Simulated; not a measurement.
# A computed series for MnGaGe: element substitutions

The reference is MnGaGe (space group P4/nmm, No. 129; a = 3.8801 Å, c = 5.7459 Å; ferromagnetic; a cell from a computed database, its experimental status unchecked).

Each row replaces one element on all its sites; cell and atoms are relaxed.

Calculations: PBEsol, PAW, 420 eV (no spin-orbit coupling).

```
change   largest site moment  volume per atom  magnetic state
-------  -------------------  ---------------  --------------
base                 1.71 μB         14.42 Å³   ferromagnetic
Ga → B               0.00 μB              ___    non-magnetic
Ge → Zn              2.35 μB         14.22 Å³   ferromagnetic
Ge → C               0.00 μB         10.43 Å³    non-magnetic
```

Task: Some entries are withheld; estimate them.

Result: 
- Ga → B, volume per atom: 10.93 Å³

The magnetic state is the one reached from the starting moments; the real material's order can differ, and small cells can't hold many antiferromagnetic ones. Stability against distortions was not tested. As relaxed here, MnGeB, MnZnGa and MnGaC are hypothetical phases, not in the database extracts checked. Starting moments died away, wholly or in part, for Ga → B and Ge → C; another magnetic solution may exist. Spin-polarised in the final run: base and MnZnGa; the other runs are not.
